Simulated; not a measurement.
## FeRh, pressure series

Take FeRh in the CsCl type structure (space group Pm-3m, No. 221; a = 2.965 Å; ferromagnetic) as the base.

Cell and atoms are relaxed at each pressure.

Level of theory: plane-wave PAW DFT at the PBEsol level (unnamed code 420 eV), no SOC.

Two rows of this table had their results exchanged by mistake.

```json
[
 {"pressure": "pressure −2 GPa", "volume per atom (Å³)": "12.76", "shortest distance (Å)": "2.550", "band gap": "zero"},
 {"pressure": "pressure −1 GPa", "volume per atom (Å³)": "13.10", "shortest distance (Å)": "2.572", "band gap": "zero"},
 {"pressure": "pressure 0.3 GPa", "volume per atom (Å³)": "13.02", "shortest distance (Å)": "2.567", "band gap": "zero"},
 {"pressure": "pressure 0.7 GPa", "volume per atom (Å³)": "13.00", "shortest distance (Å)": "2.566", "band gap": "zero"},
 {"pressure": "pressure 1.5 GPa", "volume per atom (Å³)": "12.95", "shortest distance (Å)": "2.563", "band gap": "zero"},
 {"pressure": "pressure 3 GPa", "volume per atom (Å³)": "12.87", "shortest distance (Å)": "2.557", "band gap": "zero"},
 {"pressure": "pressure 5 GPa", "volume per atom (Å³)": "13.16", "shortest distance (Å)": "2.576", "band gap": "zero"},
 {"pressure": "pressure 7.5 GPa", "volume per atom (Å³)": "12.64", "shortest distance (Å)": "2.541", "band gap": "zero"},
 {"pressure": "pressure 10 GPa", "volume per atom (Å³)": "12.52", "shortest distance (Å)": "2.533", "band gap": "zero"}
]
```

Task: Which two?

Result: The rows for pressure −2 GPa and pressure 5 GPa: the volume has to fall steadily with pressure, so 13.16 Å³ belongs to pressure −2 GPa and 12.76 Å³ to pressure 5 GPa.

The magnetic state is the one reached from the starting moments; the real material's order can differ, and small cells can't hold many antiferromagnetic ones. Load acts through the strain it causes; cell and atoms are relaxed under it. Whether these cells are dynamically stable was not tested. No other phases were tried under pressure.
